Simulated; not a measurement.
A structure of (SrTe)4/(PbTe)14 rock salt (001) superlattice on SrTe off equilibrium:

```yaml
crystal:
  lattice:
    - [4.75176, 0.00000, 0.00000]
    - [0.00000, 4.75176, 0.00000]
    - [0.00000, 0.00000, 58.57600]
  atoms:
    - { symbol: Sr, position: [0.00000, 0.00000, 0.00000] }
    - { symbol: Te, position: [0.50000, 0.50000, 0.00000] }
    - { symbol: Sr, position: [0.50000, 0.50000, 0.05736] }
    - { symbol: Te, position: [0.00000, 0.00000, 0.05736] }
    - { symbol: Sr, position: [0.00000, 0.00000, 0.11472] }
    - { symbol: Te, position: [0.50000, 0.50000, 0.11472] }
    - { symbol: Sr, position: [0.50000, 0.50000, 0.17208] }
    - { symbol: Te, position: [0.00000, 0.00000, 0.17208] }
    - { symbol: Pb, position: [0.00000, 0.00000, 0.22828] }
    - { symbol: Te, position: [0.50000, 0.50000, 0.22828] }
    - { symbol: Pb, position: [0.50000, 0.50000, 0.28332] }
    - { symbol: Te, position: [0.00000, 0.00000, 0.28332] }
    - { symbol: Pb, position: [0.00000, 0.00000, 0.33836] }
    - { symbol: Te, position: [0.50000, 0.50000, 0.33836] }
    - { symbol: Pb, position: [0.50000, 0.50000, 0.39340] }
    - { symbol: Te, position: [0.00000, 0.00000, 0.39340] }
    - { symbol: Pb, position: [0.00000, 0.00000, 0.44844] }
    - { symbol: Te, position: [0.50000, 0.50000, 0.44844] }
    - { symbol: Pb, position: [0.50000, 0.50000, 0.50348] }
    - { symbol: Te, position: [0.00000, 0.00000, 0.50348] }
    - { symbol: Pb, position: [0.00000, 0.00000, 0.55852] }
    - { symbol: Te, position: [0.50000, 0.50000, 0.55852] }
    - { symbol: Pb, position: [0.50000, 0.50000, 0.61356] }
    - { symbol: Te, position: [0.00000, 0.00000, 0.61356] }
    - { symbol: Pb, position: [0.00000, 0.00000, 0.66860] }
    - { symbol: Te, position: [0.50000, 0.50000, 0.66860] }
    - { symbol: Pb, position: [0.50000, 0.50000, 0.72364] }
    - { symbol: Te, position: [0.00000, 0.00000, 0.72364] }
    - { symbol: Pb, position: [0.00000, 0.00000, 0.77868] }
    - { symbol: Te, position: [0.50000, 0.50000, 0.77868] }
    - { symbol: Pb, position: [0.50000, 0.50000, 0.83372] }
    - { symbol: Te, position: [0.00000, 0.00000, 0.83372] }
    - { symbol: Pb, position: [0.00000, 0.00000, 0.88876] }
    - { symbol: Te, position: [0.50000, 0.50000, 0.88876] }
    - { symbol: Pb, position: [0.50000, 0.50000, 0.94380] }
    - { symbol: Te, position: [0.00000, 0.00000, 0.94380] }
```

Method: PBE (plane waves to 420 eV, PAW). Spin–orbit coupling is left out. Its k-point mesh 7×7×1, Fermi–Dirac width 0.01 eV.

Question: What forces act on the atoms (eV/Å, in the order given), and what is the pressure?

Answer: 
```tsv
atom	Fx	Fy	Fz
Sr1	0.000	0.000	0.080
Te2	0.000	0.000	0.050
Sr3	0.000	0.000	0.027
Te4	0.000	0.000	0.013
Sr5	0.000	0.000	-0.027
Te6	0.000	0.000	-0.013
Sr7	0.000	0.000	-0.080
Te8	0.000	0.000	-0.050
Pb9	0.000	0.000	-0.066
Te10	0.000	0.000	-0.017
Pb11	0.000	0.000	0.003
Te12	0.000	0.000	-0.040
Pb13	0.000	0.000	0.018
Te14	0.000	0.000	0.005
Pb15	0.000	0.000	0.001
Te16	0.000	0.000	-0.003
Pb17	0.000	0.000	0.002
Te18	0.000	0.000	0.000
Pb19	0.000	0.000	0.000
Te20	0.000	0.000	0.000
Pb21	0.000	0.000	0.000
Te22	0.000	0.000	0.000
Pb23	0.000	0.000	0.000
Te24	0.000	0.000	0.000
Pb25	0.000	0.000	0.000
Te26	0.000	0.000	0.000
Pb27	0.000	0.000	-0.002
Te28	0.000	0.000	0.000
Pb29	0.000	0.000	-0.001
Te30	0.000	0.000	0.003
Pb31	0.000	0.000	-0.018
Te32	0.000	0.000	-0.005
Pb33	0.000	0.000	-0.003
Te34	0.000	0.000	0.040
Pb35	0.000	0.000	0.066
Te36	0.000	0.000	0.017
```

Pressure: -0.57 GPa.
